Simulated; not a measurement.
# Cs: response to strain

Start from Cs in the bcc (W type) structure (space group Im-3m, No. 229; a = 6.0072 Å; relaxed with 0.1 eV smearing). Axes: x, y, z lie along the cube axes.

Strains are applied to the cell and any free atomic positions relax; under biaxial strain the out-of-plane vector relaxes too.

Method: Kohn–Sham DFT with the PBEsol functional, run with PAW and 420 eV plane waves, without spin-orbit coupling.

Notes on the quantities. energy relative to the base: free energy F.

```tsv
biaxial strain, plane normal [111], relaxed out of plane (%)	energy relative to the base (meV/atom)
-2.08	1.5
-1.67	0.9
-1.25	?
-0.83	0.2
-0.42	0.1
0	0.0
```

Problem. Fit ΔE = Aε² + Bε³ (ε in %) to the rows shown and predict the withheld row.

Solution. Least squares on the printed values gives A = 0.255 and B = -0.044 meV/atom (largest residual 0.1 meV/atom); this predicts 0.5 meV/atom, and the run gives 0.5 meV/atom, in agreement.

No phonon test of stability was made. The final runs are not spin-polarised.
